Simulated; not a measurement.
AlN (Fm-3m, No. 225, 2 atoms in the cell; start mp-1330; high-pressure phase) was calculated with PBEsol (plane waves, PAW).

Numerical settings: plane-wave cutoff 520 eV, 14×14×14 k mesh, scalar-relativistic PAW data made under PBE.

Computed at the level's own relaxed cell.

Elastic tensor (GPa, Voigt notation, ions relaxed):

```
  452.7   167.5   167.5     0.0     0.0     0.0
  167.5   452.7   167.5     0.0     0.0     0.0
  167.5   167.5   452.7     0.0     0.0     0.0
    0.0     0.0     0.0   311.5     0.0     0.0
    0.0     0.0     0.0     0.0   311.5     0.0
    0.0     0.0     0.0     0.0     0.0   311.5
```

Worked from these constants: the tetragonal shear constant is C′ = (C11 − C12)/2 = 142.6 GPa against C44 = 311.5 GPa, so the tetragonal shear is the softer. The Zener ratio C44/C′ is 2.18 (1 for an isotropic solid), and the Cauchy pressure C12 − C44 is -144.0 GPa. With C11 + 2C12 = 787.7 GPa all three Born conditions hold; they don't test modes at the zone boundary.

Note: the relaxation could not lower the start's symmetry, so the cell can be a saddle point above a distorted one.

The computed numbers hold no vibrational or temperature effects.

A start named mp-… is a Materials Project structure, which need not be a measured phase.
